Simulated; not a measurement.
Data:

```yaml
crystal:
  lattice:
    - [3.58768, 0.00000, 0.00000]
    - [0.00000, 5.07376, 0.00000]
    - [0.00000, 0.00000, 7.17577]
  atoms:
    - { symbol: Zr, position: [0.00000, 0.00000, 0.87438] }
    - { symbol: Hf, position: [0.50000, 0.50000, 0.62436] }
    - { symbol: Hf, position: [0.00000, 0.00000, 0.37564] }
    - { symbol: Zr, position: [0.50000, 0.50000, 0.12562] }
    - { symbol: O, position: [0.50000, 0.74898, 0.87377] }
    - { symbol: O, position: [0.00000, 0.25102, 0.62378] }
    - { symbol: O, position: [0.50000, 0.75102, 0.37622] }
    - { symbol: O, position: [0.00000, 0.24898, 0.12623] }
    - { symbol: O, position: [0.50000, 0.25102, 0.87377] }
    - { symbol: O, position: [0.00000, 0.74898, 0.62378] }
    - { symbol: O, position: [0.50000, 0.24898, 0.37622] }
    - { symbol: O, position: [0.00000, 0.75102, 0.12623] }
```

No spin polarisation.

The values are results of r2SCAN (PAW, spin-orbit coupling left out), not measurements. Γ-centred 9×7×5 mesh, Fermi–Dirac width 0.05 eV.

Q: Predict the gap character and band gap.

A: The gap character (in this cell's own zone, which can be folded) is direct at Γ. The band gap is 3.96 eV.

These are small ordered cells, not random alloys; other orderings at the same x differ. Spin-orbit coupling, missing from the scalar runs, can matter with Hf. Stability against distortions was not tested. The cell was made from HfO2 by this change: x(Zr) = 0.5, 12 atoms, Pmmn.
